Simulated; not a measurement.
Take BN in the h-BN type structure (space group P6_3/mmc, No. 194; a = 2.501 Å, c = 6.526 Å; layered, stacked along the Cartesian z axis) as the base.

Level of theory: r2SCAN+rVV10/PAW, no SOC.

For the base:

| Quantity | Value |
|---|---|
| Width of the top valence band | 3.33 eV |
| Band gap | 4.74 eV |
| Gap character | indirect, k = (0.267, 1/3, 0) in the run's primitive reciprocal basis → M |

One thing is altered: the layers are restacked (two layers a cell, second turned by 180° and shifted by a/√3 the other way, start P6_3/mmc; a/√3 is a third of the long diagonal of a hexagonal layer's cell, and shifts in brackets are in units of the in-plane vectors) and relaxed.

Starting cell:

```xyz
4
Lattice="-1.2503 -2.1656 0.0000 -1.2503 2.1656 0.0000 0.0000 0.0000 -6.5258" Properties=species:S:1:pos:R:3 pbc="T T T"
B     -1.2503     0.7219     0.0000
N     -1.2503    -0.7219     0.0000
B     -1.2503     0.7219    -3.2629
N     -1.2503     2.1656    -3.2629
```

Task: What happens to the width of the top valence band?

Result: The width of the top valence band is nearly the same (3.33 eV against 3.32 eV).

Task: Estimate the effect on the energy relative to the base.

Result: The energy goes up by 2 meV/atom.

Task: How does this affect the band gap?

Result: The band gap drops by 0.624 eV to 4.11 eV.

Task: What happens to the gap character?

Result: The gap character (in this cell's own zone, which can be folded) goes from indirect, k = (0.267, 1/3, 0) in the run's primitive reciprocal basis → M to indirect, K–Γ (5 % along) → K.

Whether these cells are dynamically stable was not tested.
